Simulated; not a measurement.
## PbTiO3, alloy series

Consider PbTiO3 (space group P4mm, No. 99; a = 3.860 Å, c = 4.260 Å).

The other end (x = 1) is TiCO3 (space group P4mm, No. 99; a hypothetical phase, not in the database extracts checked): 11.84 Å³/atom, gap 0.78 eV; it was relaxed within P4mm, which leaves carbon 1.92 Å from four oxygens, far longer than the C–O bonds of a carbonate.

C replaces a fraction x of Pb; each row is one arrangement (x, atoms in the cell, starting space group or random), with cell and positions relaxed within its starting symmetry. In all three mixed arrangements (P4mm, I4mm and Pmm2) the cell changed shape so far that it is another structure.

All numbers come from an electronic-structure code, PBEsol, PAW, cutoff 420 eV, no SOC.

Notes on the quantities. mixing energy: against PbTiO3 and the hypothetical perovskite-type TiCO3, whose strained carbon site makes it a poor reference, so a negative value doesn't show that carbon dissolves in PbTiO3 or that the mixed crystal is stable against other phases.

```csv
variant,mixing energy,band gap
base,–,1.70 eV
"x(C) = 0.5, 10 atoms, P4mm",-107 meV/atom,0.77 eV
"x(C) = 0.5, 10 atoms, I4mm",…,…
"x(C) = 0.5, 10 atoms, Pmm2",-0.235 eV/atom,…
```

### Question
Estimate the withheld entries. The mixed rows differ in arrangement and relaxed structure, not in x, so they follow no strict trend.

### Answer

- x(C) = 0.5, 10 atoms, I4mm, mixing energy: -109 meV/atom
- x(C) = 0.5, 10 atoms, I4mm, band gap: 1.01 eV
- x(C) = 0.5, 10 atoms, Pmm2, band gap: 0.79 eV

Each cell is one ordered arrangement of few atoms, which overstates ordering effects compared with a random alloy. Spin-orbit coupling, missing from the scalar runs, can matter with Pb. No phonon test of stability was made. All final runs are without spin polarisation.
